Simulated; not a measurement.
We consider antifluorite K2Te, described by r²SCAN+SOC (plane waves, PAW).

Numerical settings: plane-wave cutoff 560 eV, 8×8×8 k mesh, Fermi–Dirac smearing 0.01 eV, PAW data made under PBE.

Cell (relaxed at this level):

K2Te has the cubic space group Fm-3m (No. 225), the anti-fluorite structure, Pearson symbol cF12. Lattice parameters: a = b = c = 8.184 Å, α = β = γ = 90.00°. K on 8c is coordinated by 4 Te at 3.544 Å (tetrahedral). Te on 4a sees 8 K at 3.544 Å (cubic). (Neighbours: up to the widest gap in distance over summed covalent radii, below 1.35, at either atom; cation-cation and far metal-metal contacts left out.)
(The calculation used a cell of 3 atoms; values per cell refer to that cell.)

What does this level give for the bulk modulus, band gap, smallest direct gap on the k points sampled and pressure derivative B′ of the bulk modulus?


bulk modulus: 14.2 GPa
band gap: 2.39 eV (indirect)
smallest direct gap on the k points sampled: 2.44 eV
pressure derivative B′ of the bulk modulus: 4.4

Note: the relaxation could not lower the start's symmetry, so the cell can be a saddle point above a distorted one.

The computed numbers hold no vibrational or temperature effects.

The program is a code for electronic structure.
